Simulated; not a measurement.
## Response to strain in SnSe

The parent structure is SnSe in the GeS type structure (space group Pnma, No. 62; a = 11.536 Å, b = 4.121 Å, c = 4.578 Å; layered, stacked along the Cartesian x axis). Axes: x, y, z lie along a, b, c of the conventional cell.

Strains are applied to the cell and any free atomic positions relax; under biaxial strain the out-of-plane vector relaxes too.

Calculations: r2SCAN+rVV10, spin-orbit coupling left out.

Notes on the quantities. pressure: mean of the normal stresses, compression positive.

```csv
case,gap character,smallest direct gap,pressure,volume per atom,band gap
base,"indirect, k = (0, 0, 0.429) in the run's primitive reciprocal basis → Y–Γ (33 % along)",1.18 eV,0.00 GPa,27.20 Å³,0.89 eV
"biaxial strain −0.25 %, plane normal [001], relaxed out of plane","indirect, Γ–Z (60 % along) → Y–Γ (33 % along)",1.19 eV,0.08 GPa,27.15 Å³,0.87 eV
"biaxial strain +1.05 %, plane normal [001], relaxed out of plane","indirect, k = (0, 0, 0.429) in the run's primitive reciprocal basis → Y–Γ (33 % along)",1.16 eV,-0.30 GPa,27.38 Å³,0.94 eV
"biaxial strain +4.24 %, plane normal [001], relaxed out of plane","indirect, Y–Γ (33 % along) → Γ",1.17 eV,-1.08 GPa,28.11 Å³,0.89 eV
isotropic strain −5.52 %,–,–,8.9 GPa,22.94 Å³,zero
isotropic strain −0.92 %,"indirect, k = (0, 0, 0.429) in the run's primitive reciprocal basis → Y–Γ (33 % along)",1.10 eV,0.96 GPa,26.46 Å³,0.74 eV
uniaxial strain ε_zz = −5.07 %,"indirect, k = (0, 0, 0.429) in the run's primitive reciprocal basis → Γ",0.90 eV,1.69 GPa,25.83 Å³,0.49 eV
```

The mesh was chosen for an insulator and is coarse for the gapless case. Stability against distortions was not tested. All final runs are without spin polarisation. A zero or small gap of SnSe under isotropic strain −5.52 % can be the functional's error rather than a property of the material.
